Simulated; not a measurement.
Base system: Zr in the hcp (Mg type) structure (space group P6_3/mmc, No. 194).

```
Zr
1.0
    3.18473     0.00000     0.00000
   -1.59237     2.75806     0.00000
    0.00000     0.00000     5.11724
Zr
2
Cartesian
  0.00000   1.83871   3.83793
  1.59237   0.91935   1.27931
```

The other end (x = 1) is Mn in the hcp (Mg type) structure (space group P6_3/mmc, No. 194; non-magnetic; a model cell, its experimental status unchecked): 10.33 Å³/atom, gap zero; this end may not be an ambient phase.

Level of theory: Kohn–Sham DFT with the PBEsol functional, run with PAW and 420 eV plane waves, scalar-relativistic without spin-orbit coupling, earlier PAW set.

Base values:

```
Quantity                    Result
--------------  ------------------
Magnetic state  not spin-polarised
```

Now apply this change: Mn replaces 37.5 % of the Zr, ordered in a cell of 8 atoms (starting symmetry Cmm2) and fully relaxed.

Tabulated Pauling electronegativity and covalent radius: Zr 1.33, 1.75 Å; Mn 1.55, 1.39 Å.

Starting cell:

```xyz
8
Lattice="0.0000 -5.1149 0.0000 -2.9531 0.0000 4.7451 -2.9531 0.0000 -4.7451" Properties=species:S:1:pos:R:3 pbc="T T T"
Zr    -2.9531    -3.4100    -1.1863
Mn    -2.9531    -3.4100     3.5588
Zr    -1.4766    -0.8525    -1.1863
Zr    -4.4297    -0.8525    -1.1863
Mn    -4.4297    -4.2624     1.1863
Mn    -1.4766    -4.2624     1.1863
Zr    -2.9531    -1.7050     1.1863
Zr    -2.9531    -1.7050    -3.5588
```

Problem. What does the calculation give for the deviation of the volume from the linear and magnetic state after the change?

Solution. The deviation of the volume from the linear (Vegard-type) interpolation is +3.0 %; the magnetic state changes from not spin-polarised to ferromagnetic.

The magnetic state is the one reached from the starting moments; the real material's order can differ, and small cells can't hold many antiferromagnetic ones. These are small ordered cells, not random alloys; other orderings at the same x differ. Whether these cells are dynamically stable was not tested. Seeded moments were not kept for Zr → Mn. Spin-polarised in the final run: Zr5Mn3; the other runs are not. This is not the structure that Mn has at room temperature and ambient pressure.
